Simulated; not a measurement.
Consider this model of silicon, Ga interstitial. The frame is taken from a snapshot of dynamics held at 600 K (mean kinetic temperature of the stretch 558 K), run with the CHGNet potential and a short-range wall. The name is that of the starting crystal, which the dynamics can distort; the cell is held at a set size, which can lie a per cent or two off the relaxed lattice, and any defect was built in by hand and is neutral. The stretch lasted under a few ps.

```yaml
crystal:
  lattice:
    - [10.84504, 0.00000, 0.00000]
    - [0.00000, 10.84504, 0.00000]
    - [0.00000, 0.00000, 10.84504]
  atoms:
    - { symbol: Si, position: [0.99465, 0.00099, 0.25796] }
    - { symbol: Si, position: [0.12660, 0.34361, 0.13122] }
    - { symbol: Si, position: [0.00473, 0.25018, 0.98463] }
    - { symbol: Si, position: [0.10787, 0.12076, 0.37865] }
    - { symbol: Si, position: [0.24147, 0.99177, 0.98125] }
    - { symbol: Si, position: [0.38302, 0.37636, 0.35457] }
    - { symbol: Si, position: [0.25356, 0.23041, 0.24638] }
    - { symbol: Si, position: [0.36861, 0.10634, 0.11790] }
    - { symbol: Si, position: [0.99803, 0.00632, 0.73471] }
    - { symbol: Si, position: [0.11677, 0.39206, 0.62395] }
    - { symbol: Si, position: [0.01263, 0.25417, 0.50679] }
    - { symbol: Si, position: [0.13123, 0.12646, 0.85836] }
    - { symbol: Si, position: [0.28710, 0.01215, 0.46951] }
    - { symbol: Si, position: [0.36874, 0.38404, 0.88777] }
    - { symbol: Si, position: [0.25634, 0.27709, 0.75387] }
    - { symbol: Si, position: [0.36393, 0.12896, 0.63626] }
    - { symbol: Si, position: [0.00791, 0.49532, 0.24498] }
    - { symbol: Si, position: [0.13728, 0.87663, 0.13477] }
    - { symbol: Si, position: [0.99666, 0.76989, 0.01677] }
    - { symbol: Si, position: [0.13223, 0.61411, 0.36939] }
    - { symbol: Si, position: [0.23581, 0.49482, 0.02875] }
    - { symbol: Si, position: [0.42041, 0.85965, 0.37691] }
    - { symbol: Si, position: [0.26585, 0.76782, 0.25952] }
    - { symbol: Si, position: [0.37310, 0.63032, 0.13256] }
    - { symbol: Si, position: [0.98613, 0.51432, 0.75460] }
    - { symbol: Si, position: [0.08411, 0.80938, 0.65945] }
    - { symbol: Si, position: [0.98651, 0.72523, 0.47906] }
    - { symbol: Si, position: [0.11390, 0.60504, 0.90062] }
    - { symbol: Si, position: [0.26543, 0.48409, 0.49302] }
    - { symbol: Si, position: [0.38578, 0.85599, 0.88009] }
    - { symbol: Si, position: [0.25775, 0.72137, 0.78922] }
    - { symbol: Si, position: [0.37267, 0.60920, 0.63440] }
    - { symbol: Si, position: [0.51193, 0.99902, 0.22918] }
    - { symbol: Si, position: [0.62971, 0.36365, 0.11950] }
    - { symbol: Si, position: [0.47999, 0.25349, 0.01252] }
    - { symbol: Si, position: [0.62133, 0.13276, 0.35541] }
    - { symbol: Si, position: [0.74876, 0.01557, 0.97598] }
    - { symbol: Si, position: [0.88436, 0.36826, 0.35029] }
    - { symbol: Si, position: [0.76879, 0.23402, 0.23540] }
    - { symbol: Si, position: [0.89836, 0.11989, 0.10720] }
    - { symbol: Si, position: [0.49825, 0.99634, 0.72757] }
    - { symbol: Si, position: [0.63566, 0.37224, 0.60816] }
    - { symbol: Si, position: [0.50411, 0.26864, 0.48818] }
    - { symbol: Si, position: [0.61440, 0.14212, 0.87993] }
    - { symbol: Si, position: [0.73712, 0.00364, 0.48921] }
    - { symbol: Si, position: [0.85013, 0.38907, 0.86954] }
    - { symbol: Si, position: [0.74664, 0.24789, 0.74599] }
    - { symbol: Si, position: [0.86595, 0.13684, 0.61437] }
    - { symbol: Si, position: [0.49670, 0.49679, 0.23541] }
    - { symbol: Si, position: [0.64164, 0.86473, 0.12074] }
    - { symbol: Si, position: [0.50482, 0.74988, 0.00747] }
    - { symbol: Si, position: [0.60535, 0.62072, 0.38249] }
    - { symbol: Si, position: [0.73916, 0.51640, 0.01562] }
    - { symbol: Si, position: [0.86127, 0.87635, 0.37832] }
    - { symbol: Si, position: [0.75294, 0.73066, 0.24249] }
    - { symbol: Si, position: [0.89428, 0.62680, 0.12555] }
    - { symbol: Si, position: [0.51190, 0.51166, 0.73031] }
    - { symbol: Si, position: [0.62697, 0.86741, 0.62311] }
    - { symbol: Si, position: [0.48834, 0.72827, 0.51724] }
    - { symbol: Si, position: [0.62960, 0.62865, 0.87225] }
    - { symbol: Si, position: [0.73749, 0.50427, 0.49352] }
    - { symbol: Si, position: [0.87805, 0.88092, 0.86903] }
    - { symbol: Si, position: [0.74545, 0.75709, 0.75475] }
    - { symbol: Si, position: [0.85757, 0.64544, 0.62357] }
    - { symbol: Ga, position: [0.25319, 0.79578, 0.53721] }
```

Level of theory: PBE, scalar-relativistic without spin-orbit coupling (plane waves to 420 eV, PAW). Sampling: a 2×2×2 Γ-centred mesh; Fermi-Dirac width 0.02 eV; collinear spin, started from a total moment of 1 μB (the moments died out).

Task: What static pressure (without the ions' kinetic part) does the frame have on this sampling and cutoff?

Result: 38.1 kbar

Task: Give the DFT forces beside those of the CHGNet potential, and the mean absolute difference of the components.

Result: 
```tsv
atom	Fx	Fy	Fz	Fx CHGNet	Fy CHGNet	Fz CHGNet
Si1	-0.20	-1.32	-1.16	-0.12	-0.79	-0.67
Si2	-0.66	1.61	-0.37	-0.46	1.00	-0.16
Si3	-0.48	0.70	-0.90	-0.17	0.27	-0.45
Si4	2.74	0.00	0.26	1.69	0.00	0.25
Si5	0.86	-0.32	0.58	0.56	-0.20	0.42
Si6	-1.19	-1.34	0.33	-0.78	-0.71	0.25
Si7	0.05	-0.34	1.58	0.03	-0.17	0.69
Si8	-0.51	-0.14	-0.40	-0.20	0.11	-0.25
Si9	0.14	-0.68	-0.18	0.06	-0.39	-0.01
Si10	0.92	0.03	0.76	0.52	0.03	0.43
Si11	-1.68	0.42	-0.77	-1.12	0.28	-0.50
Si12	-0.23	0.51	-0.29	-0.19	0.20	-0.13
Si13	-0.85	0.74	0.40	-0.38	0.29	0.15
Si14	1.00	1.72	-0.01	0.61	1.04	0.00
Si15	-1.41	-1.50	-0.84	-0.77	-0.90	-0.57
Si16	0.59	0.90	-1.81	0.41	0.62	-0.98
Si17	0.89	-0.65	-0.87	0.58	-0.30	-0.34
Si18	-0.76	1.22	0.02	-0.54	0.65	-0.12
Si19	0.72	-0.66	-1.51	0.50	-0.36	-0.80
Si20	1.15	0.51	0.19	0.52	0.14	0.00
Si21	1.10	-0.37	-0.44	0.66	-0.19	-0.34
Si22	-0.92	2.21	-1.54	-0.55	1.39	-1.14
Si23	-0.35	-1.54	0.42	-0.24	-0.86	0.06
Si24	-0.43	0.08	-0.69	-0.18	0.08	-0.35
Si25	-0.38	-0.07	-0.74	-0.15	-0.21	-0.32
Si26	-0.91	1.05	1.21	-0.51	0.46	0.69
Si27	-0.04	1.20	0.31	-0.13	0.67	0.14
Si28	-0.59	1.56	-0.03	-0.36	0.88	0.02
Si29	-1.27	0.86	0.19	-0.78	0.43	0.09
Si30	-0.36	2.63	-1.03	-0.26	1.52	-0.63
Si31	-1.18	-0.63	-1.19	-0.63	-0.37	-0.64
Si32	-2.87	0.43	-0.31	-2.23	0.30	-0.27
Si33	0.45	-0.85	0.69	0.17	-0.43	0.47
Si34	-0.05	0.42	0.79	-0.02	0.24	0.35
Si35	0.96	-0.20	-0.78	0.54	-0.21	-0.47
Si36	0.13	0.00	0.80	0.19	-0.12	0.38
Si37	0.68	-1.28	1.89	0.39	-0.69	1.02
Si38	-0.76	0.37	2.65	-0.50	0.14	1.50
Si39	-0.68	0.44	-0.42	-0.48	0.35	-0.21
Si40	-1.52	-0.70	0.09	-0.90	-0.33	0.04
Si41	-0.04	0.19	2.63	-0.08	0.10	1.45
Si42	-0.62	0.02	1.75	-0.49	0.05	1.23
Si43	-0.67	-2.25	0.13	-0.53	-1.41	0.07
Si44	-1.07	-0.73	-1.41	-0.50	-0.45	-0.81
Si45	-0.14	0.36	0.65	0.00	0.23	0.40
Si46	1.31	-0.42	0.78	0.76	-0.17	0.47
Si47	-0.67	0.69	0.38	-0.34	0.54	0.14
Si48	0.51	-1.25	-0.25	0.34	-0.74	-0.08
Si49	1.46	0.39	0.26	0.88	0.20	0.14
Si50	0.34	1.34	-0.86	0.06	0.74	-0.44
Si51	0.45	-1.05	0.05	0.35	-0.68	0.05
Si52	0.82	-0.33	-1.92	0.53	-0.26	-1.23
Si53	0.98	-0.85	-0.94	0.54	-0.54	-0.54
Si54	0.74	-0.97	-1.07	0.42	-0.56	-0.62
Si55	-0.48	0.84	1.87	-0.25	0.61	0.96
Si56	-1.16	-0.76	-0.05	-0.77	-0.40	-0.06
Si57	1.76	-2.78	2.70	1.35	-1.99	1.99
Si58	-0.51	0.39	-1.05	-0.36	0.32	-0.58
Si59	2.02	1.09	0.38	1.34	0.68	0.23
Si60	-1.09	-0.09	0.38	-0.62	-0.10	0.39
Si61	2.43	-0.05	-0.75	1.60	0.04	-0.61
Si62	0.13	0.50	0.00	0.07	0.39	0.07
Si63	0.50	0.68	0.64	0.23	0.39	0.36
Si64	0.63	-2.28	-0.42	0.29	-1.40	-0.29
Ga65	0.28	0.31	-0.78	0.42	0.53	-0.30
```
(forces in eV/Å)
Mean absolute difference 0.336 eV/Å against an r.m.s. DFT component of 1.03 eV/Å.
